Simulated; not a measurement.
# Energy of BP (space group No. 63) less that of zinc-blende BP, by level of theory

The No. 63 phase is a hypothetical layered crystal of flat, graphite-like BP sheets. No measured value is used here.

| level (code) | value (meV/atom) |
|---|---|
| PBE | 379 |
| PBEsol | 462 |
| PBE-D3(BJ) | … |

Some entries are withheld; supply them.


- PBE-D3(BJ), value (meV/atom): 479

Each level is taken at its own relaxed cell. The program's density-functional and Hartree–Fock values are scalar-relativistic unless marked +SOC, with PAW data made under PBE.
